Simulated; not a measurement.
# Slip on {110} along 1/2<110> across fcc crystals

Computed with PBE (plane waves to 420 eV, PAW).

Tilted periodic cells with one fault, atoms relaxed along the normal alone, height of the stack held; peaks read from 12 points a line.

No spin-orbit coupling.

| material | highest fault energy (J/m²) |
|---|---|
| Pt (fcc), cut in the gap of 1.40 Å | 0.64 |
| Al (fcc), cut in the gap of 1.43 Å | 0.45 |
| Au (fcc), cut in the gap of 1.47 Å | (withheld) |
| Pd (fcc), cut in the gap of 1.39 Å | (withheld) |

Problem. Complete the blanks.

Solution. 
- Au (fcc), cut in the gap of 1.47 Å, highest fault energy (J/m²): 0.32
- Pd (fcc), cut in the gap of 1.39 Å, highest fault energy (J/m²): 0.64
